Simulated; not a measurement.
# Pulling apart silicon on a (110) plane

A periodic column of 14 atoms of silicon on a (110) plane, 13.5 Å high with a cross-section of 21.16 Å², is opened rigidly by δ between two planes (Si and Si) that lie 1.93 Å apart in the crystal; no atom relaxes. E is the energy per area over the closed crystal. It reaches 3.63 J/m² at δ = 3.5 Å and 3.649 J/m² at 7 Å, which is taken as W, the work of separation into unrelaxed faces. Rose's binding relation, made for metals, has E = W·[1 - (1 + t)·exp(-t)] with t = δ/λ, so each row gives a t, and t should be a line through zero in δ. At large t a small error in W moves t much: 1 % in W is about 0.05 at t = 3. All values below come from PBE (plane waves to 420 eV, PAW). All rows share a 7×5×2 k mesh and Fermi-Dirac smearing of 0.05 eV (energies taken to zero smearing), without spin polarisation or spin-orbit coupling.

```csv
δ (Å),t,E (J/m²)
0.30,0.48,0.302
0.45,0.72,0.595
0.60,0.97,0.927
0.80,1.32,1.390
1.00,1.69,1.839
1.70,?,?
```

**Question.** Using a straight line, estimate the missing t at δ = 1.70 from the other rows, showing the fit.

**Answer.** With u = δ - 0.63, the rows have u = -0.33000, -0.18000, -0.03000, 0.17000, 0.37000. Means: u 0, t 1.036. About the means, the sum of products is 0.53260 and the sum of squares of u is 0.30800; the slope is their ratio. Least squares gives t = 1.036 + 1.729·u. Residuals (row less fit): 0.015, -0.005, -0.014, -0.010, 0.014; standard error 0.016 (degrees of freedom: 3). The slope gives λ = 0.58 Å, and the line's value at δ = 0 is -0.05, where the relation has zero. The relation's largest opening stress is W/(e·λ) = 3.649/(2.718 × 0.58) × 10 = 23 GPa; the steepest step between computed openings has 23 GPa. At the withheld row, u = 1.07000, so t = 1.036 + 1.729 × 1.07000 = 2.886. The calculation gives 3.15, 0.264 above the prediction (9.9 % of the range of t in the table). The row lies outside the fitted rows, so this is an extrapolation.

The gap closes on the opened faces, whose broken bonds could pair up or carry spin if that were allowed. Openings of 0.15, 1.3, 2.2 and 2.8 Å were run too and aren't shown. Only series are tabulated where E rises all the way to W of 0.6 J/m² or more and the shown t lie near a line through zero, so the table doesn't show how often the relation holds.

In energy, the predicted t means E = 3.649 × [1 - (1 + 2.89)·exp(-2.89)] = 2.86 J/m², against 3.00 J/m² from the run.

Each row is one calculation, so residuals can be the form's limits or numerical noise.
